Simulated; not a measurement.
Pressure series in HfO2

The reference is HfO$_{2}$ (space group P4_2/nmc, No. 137; a = 3.605 Å, c = 5.265 Å).

Cell and atoms are relaxed at each pressure.

Levels (PAW, earlier PAW set): PBE (420 eV, scalar-relativistic without spin-orbit coupling); PBEsol (420 eV, no SOC).

The base cell above is that of PBE; each level relaxes its own structures.

```json
[
 {"case": "pressure −2 GPa", "volume per atom, PBE": "11.55 Å³", "volume per atom, PBEsol": "11.08 Å³"},
 {"case": "pressure −1 GPa", "volume per atom, PBE": "11.47 Å³", "volume per atom, PBEsol": "11.02 Å³"},
 {"case": "pressure 3 GPa", "volume per atom, PBE": "11.21 Å³", "volume per atom, PBEsol": "10.80 Å³"},
 {"case": "pressure 7 GPa", "volume per atom, PBE": "10.99 Å³", "volume per atom, PBEsol": "10.61 Å³"},
 {"case": "pressure 15 GPa", "volume per atom, PBE": "10.61 Å³", "volume per atom, PBEsol": "___"},
 {"case": "pressure 30 GPa", "volume per atom, PBE": "10.07 Å³", "volume per atom, PBEsol": "___"},
 {"case": "pressure 50 GPa", "volume per atom, PBE": "9.53 Å³", "volume per atom, PBEsol": "___"},
 {"case": "pressure 75 GPa", "volume per atom, PBE": "9.04 Å³", "volume per atom, PBEsol": "8.84 Å³"},
 {"case": "pressure 100 GPa", "volume per atom, PBE": "8.65 Å³", "volume per atom, PBEsol": "___"}
]
```

### Question
Some entries are withheld; estimate them.

### Answer

- pressure 15 GPa, volume per atom, PBEsol: 10.28 Å³
- pressure 30 GPa, volume per atom, PBEsol: 9.79 Å³
- pressure 50 GPa, volume per atom, PBEsol: 9.29 Å³
- pressure 100 GPa, volume per atom, PBEsol: 8.48 Å³

PBE lies above PBEsol in every row, by 0.17 Å³ to 0.47 Å³. They put the cases in the same order.

Load acts through the strain it causes; cell and atoms are relaxed under it. Whether these cells are dynamically stable was not tested. No other phases were tried under pressure. Under pressure the oxygen atoms move steadily towards their positions in cubic fluorite; at 75 GPa and above the relaxed cells are cubic (Fm-3m) at both levels. This is not the structure that HfO2 has at room temperature and ambient pressure.
